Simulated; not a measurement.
Starting geometry of a relaxation of a model of amorphous Si28C28H10, as a machine-learned potential (CHGNet) left it. It is a model cell: composition and starting density were chosen by hand, and all elements were melted together.

```
CELL_PARAMETERS angstrom
      9.09529     0.00000     0.00000
      0.00000     9.09529     0.00000
      0.00000     0.00000     9.09529
ATOMIC_POSITIONS crystal
  Si 0.81925 0.66815 0.37310
  Si 0.87392 0.19865 0.70490
  Si 0.76213 0.86155 0.77152
  Si 0.26971 0.27315 0.26196
  Si 0.05936 0.98068 0.82281
  Si 0.57151 0.67777 0.27173
  Si 0.77488 0.59631 0.65618
  Si 0.18935 0.32063 0.02493
  Si 0.82081 0.77713 0.12115
  Si 0.65712 0.60191 0.95667
  Si 0.67428 0.08096 0.35327
  Si 0.25684 0.70455 0.33550
  Si 0.02143 0.51371 0.04833
  Si 0.03487 0.24816 0.41032
  Si 0.35442 0.44424 0.46474
  Si 0.03938 0.64091 0.65545
  Si 0.84354 0.11066 0.02451
  Si 0.36182 0.05661 0.36532
  Si 0.05976 0.85534 0.51297
  Si 0.40411 0.21463 0.73422
  Si 0.26197 0.10502 0.91577
  Si 0.26388 0.58205 0.75676
  Si 0.50941 0.38582 0.25346
  Si 0.30895 0.93499 0.59837
  Si 0.05231 0.55362 0.30167
  Si 0.52529 0.68636 0.58796
  Si 0.60341 0.16590 0.10581
  Si 0.34307 0.61692 0.09365
  C  0.44743 0.82913 0.84813
  C  0.53653 0.53956 0.11516
  C  0.51963 0.00623 0.23698
  C  0.44791 0.09257 0.56691
  C  0.86173 0.03304 0.83481
  C  0.69885 0.21438 0.60054
  C  0.63325 0.83268 0.05309
  C  0.16191 0.40055 0.40003
  C  0.51336 0.85802 0.16309
  C  0.85269 0.97996 0.31512
  C  0.42993 0.63112 0.41658
  C  0.67711 0.27337 0.26913
  C  0.33656 0.88664 0.94849
  C  0.23814 0.88968 0.40688
  C  0.35791 0.82824 0.10052
  C  0.39061 0.42256 0.67399
  C  0.87497 0.64113 0.96761
  C  0.38280 0.77004 0.71473
  C  0.53392 0.50040 0.68036
  C  0.64894 0.48281 0.78980
  C  0.21718 0.52799 0.95694
  C  0.11114 0.01569 0.63412
  C  0.88991 0.69426 0.80558
  C  0.91063 0.96200 0.15942
  C  0.88248 0.86364 0.41120
  C  0.60013 0.80617 0.89774
  C  0.05536 0.17604 0.60218
  C  0.60751 0.10496 0.54570
  H  0.03188 0.95045 0.16199
  H  0.90040 0.32867 0.80223
  H  0.67376 0.32505 0.55766
  H  0.54031 0.21072 0.82363
  H  0.77782 0.33609 0.28771
  H  0.27240 0.87854 0.16979
  H  0.13111 0.25247 0.65970
  H  0.93391 0.24842 0.04123
  H  0.68122 0.36923 0.81268
  H  0.22887 0.84195 0.91334
```

These are PBE, scalar-relativistic without spin-orbit coupling (plane waves to 420 eV, PAW) values and carry that method's errors. Sampling: one k-point at (1/4, 1/4, 1/4); Fermi-Dirac width 0.05 eV; no spin polarisation. The cell is held.

Bonds are counted up to Si-Si 2.68 Å, Si-C 2.26 Å, Si-H 1.70 Å, C-C 1.74 Å, C-H 1.32 Å, H-H 0.90 Å.

Question: What does the relaxation do?

Answer: The energy falls by 78 meV/atom in 18 steps, and the largest force component goes from 1.81 to 0.025 eV/Å. The calculation finished and met its thresholds. Stress components of up to 6.5 GPa stay. Mean coordination at one set of cut-offs (metal atoms count anions alone where O, N, F or Cl are present): Si 4.39 to 4.29, C 3.75 to 3.79, H 1.00 to 1.00. A later run seeded with moments lost them.

Question: How do the atoms move (Å, apart from the cell's own change and a common shift)?

Answer: 
```json
[
 {"atom": "H59", "dx": "-0.32", "dy": "-0.91", "dz": "1.55"},
 {"atom": "Si7", "dx": "0.14", "dy": "-0.85", "dz": "0.19"},
 {"atom": "H65", "dx": "-0.63", "dy": "-0.10", "dz": "0.60"},
 {"atom": "Si16", "dx": "0.17", "dy": "0.66", "dz": "0.48"},
 {"atom": "H64", "dx": "-0.58", "dy": "-0.09", "dz": "-0.45"},
 {"atom": "H61", "dx": "-0.04", "dy": "-0.03", "dz": "-0.69"},
 {"atom": "H57", "dx": "-0.02", "dy": "0.46", "dz": "-0.13"},
 {"atom": "Si17", "dx": "-0.33", "dy": "-0.23", "dz": "-0.22"},
 {"atom": "Si3", "dx": "-0.08", "dy": "-0.33", "dz": "-0.25"},
 {"atom": "Si27", "dx": "-0.33", "dy": "-0.12", "dz": "-0.21"},
 {"atom": "C48", "dx": "-0.20", "dy": "-0.15", "dz": "0.32"},
 {"atom": "C47", "dx": "-0.12", "dy": "0.06", "dz": "0.36"},
 {"atom": "H60", "dx": "-0.35", "dy": "-0.09", "dz": "-0.01"},
 {"atom": "C34", "dx": "-0.07", "dy": "-0.27", "dz": "0.24"},
 {"atom": "C51", "dx": "-0.11", "dy": "-0.32", "dz": "-0.12"},
 {"atom": "Si1", "dx": "0.18", "dy": "0.19", "dz": "-0.23"},
 {"atom": "Si8", "dx": "-0.15", "dy": "0.13", "dz": "-0.27"},
 {"atom": "Si4", "dx": "-0.09", "dy": "0.03", "dz": "-0.31"},
 {"atom": "C33", "dx": "-0.03", "dy": "-0.26", "dz": "-0.17"},
 {"atom": "Si20", "dx": "-0.25", "dy": "0.06", "dz": "-0.17"},
 {"atom": "C40", "dx": "-0.01", "dy": "-0.06", "dz": "-0.28"},
 {"atom": "Si26", "dx": "0.20", "dy": "0.02", "dz": "0.21"},
 {"atom": "Si9", "dx": "0.20", "dy": "0.14", "dz": "-0.14"},
 {"atom": "H58", "dx": "-0.14", "dy": "-0.04", "dz": "-0.24"},
 {"atom": "C39", "dx": "0.19", "dy": "0.05", "dz": "0.19"},
 {"atom": "C32", "dx": "-0.11", "dy": "0.15", "dz": "-0.20"},
 {"atom": "Si13", "dx": "0.13", "dy": "0.23", "dz": "0.00"},
 {"atom": "Si2", "dx": "0.04", "dy": "-0.22", "dz": "-0.11"},
 {"atom": "C36", "dx": "0.18", "dy": "0.02", "dz": "-0.14"},
 {"atom": "Si5", "dx": "0.00", "dy": "-0.22", "dz": "-0.03"},
 {"atom": "C52", "dx": "-0.01", "dy": "0.21", "dz": "-0.04"},
 {"atom": "Si10", "dx": "0.05", "dy": "0.01", "dz": "0.20"},
 {"atom": "C49", "dx": "0.17", "dy": "0.12", "dz": "0.04"},
 {"atom": "Si12", "dx": "0.18", "dy": "-0.01", "dz": "0.11"},
 {"atom": "C30", "dx": "0.03", "dy": "0.08", "dz": "0.19"},
 {"atom": "C56", "dx": "-0.06", "dy": "0.13", "dz": "-0.14"},
 {"atom": "H66", "dx": "0.17", "dy": "0.09", "dz": "0.01"},
 {"atom": "C41", "dx": "0.17", "dy": "0.09", "dz": "0.01"},
 {"atom": "Si19", "dx": "0.00", "dy": "0.17", "dz": "-0.08"},
 {"atom": "C46", "dx": "0.13", "dy": "0.13", "dz": "-0.03"},
 {"atom": "Si22", "dx": "0.11", "dy": "0.14", "dz": "0.06"},
 {"atom": "Si18", "dx": "-0.07", "dy": "0.04", "dz": "-0.17"},
 {"atom": "H62", "dx": "0.17", "dy": "0.05", "dz": "-0.02"},
 {"atom": "C43", "dx": "0.17", "dy": "0.06", "dz": "-0.02"},
 {"atom": "Si11", "dx": "0.06", "dy": "0.14", "dz": "-0.09"},
 {"atom": "Si6", "dx": "0.10", "dy": "0.05", "dz": "0.14"},
 {"atom": "Si15", "dx": "0.16", "dy": "0.02", "dz": "-0.01"},
 {"atom": "Si28", "dx": "0.06", "dy": "0.10", "dz": "0.11"},
 {"atom": "C53", "dx": "0.00", "dy": "0.15", "dz": "0.06"},
 {"atom": "Si14", "dx": "0.14", "dy": "-0.05", "dz": "-0.05"},
 {"atom": "Si25", "dx": "0.12", "dy": "0.07", "dz": "0.05"},
 {"atom": "C37", "dx": "0.14", "dy": "0.01", "dz": "0.05"},
 {"atom": "C29", "dx": "0.12", "dy": "0.08", "dz": "0.01"},
 {"atom": "Si23", "dx": "-0.01", "dy": "-0.09", "dz": "-0.09"},
 {"atom": "C35", "dx": "0.13", "dy": "0.00", "dz": "-0.01"},
 {"atom": "C38", "dx": "0.00", "dy": "0.12", "dz": "-0.04"},
 {"atom": "C55", "dx": "0.12", "dy": "-0.01", "dz": "0.00"},
 {"atom": "C50", "dx": "0.10", "dy": "0.05", "dz": "0.01"},
 {"atom": "H63", "dx": "-0.02", "dy": "0.08", "dz": "0.05"},
 {"atom": "Si24", "dx": "0.06", "dy": "0.06", "dz": "-0.01"},
 {"atom": "C42", "dx": "0.07", "dy": "0.02", "dz": "-0.01"},
 {"atom": "C31", "dx": "0.05", "dy": "0.04", "dz": "-0.01"},
 {"atom": "C44", "dx": "-0.02", "dy": "0.06", "dz": "-0.02"},
 {"atom": "C45", "dx": "0.01", "dy": "-0.01", "dz": "-0.06"},
 {"atom": "C54", "dx": "0.04", "dy": "-0.04", "dz": "0.01"},
 {"atom": "Si21", "dx": "-0.02", "dy": "-0.04", "dz": "-0.01"}
]
```
